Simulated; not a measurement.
What uniaxial strain ε_zz = +2.50 % does to HgF2

Consider HgF2 in the fluorite structure (space group Fm-3m, No. 225; a = 5.539 Å). Axes: x, y, z lie along the cube axes.

Perturbation: uniaxial strain ε_zz = +2.50 %, all other strain components held at zero; the atoms relax in the strained cell.

Computed with Kohn–Sham DFT with the PBEsol functional, run with PAW and 420 eV plane waves, no spin-orbit coupling. k-mesh 10×10×10 (Γ-centred); smearing 0.05 eV (Fermi–Dirac).

Volume per atom: 14.51 Å³ (base 14.16 Å³)
Space group: I4/mmm (No. 139) (base Fm-3m (No. 225))
Shortest interatomic distance: 2.419 Å (base 2.398 Å)
Energy relative to the base (free energy F): +4.1 meV/atom
Band gap: 0.76 eV (base 0.80 eV)
Gap character: direct at Γ (base direct at Γ)
Electron mass: 0.26 mₑ (at Γ) (base 0.27 mₑ (at Γ))
Valence-band top at Γ (three highest levels, from the VBM): 0.00, -0.05, -0.05 eV (base 0.00, 0.00, 0.00 eV)
Stress (xx, yy, zz, yz, xz, xy; compression positive): (-1.73, -1.73, -3.62, 0.00, 0.00, 0.00) GPa

Cost of the whole job for the changed cell (relaxation, final SCF and bands): around 10 core-seconds (rough).

Spin-orbit coupling, missing from the scalar runs, can matter with Hg. Masses are band curvatures over ±0.01 Å⁻¹ around the edge. Stability against distortions was not tested. k-point labels follow each cell's own Brillouin zone.
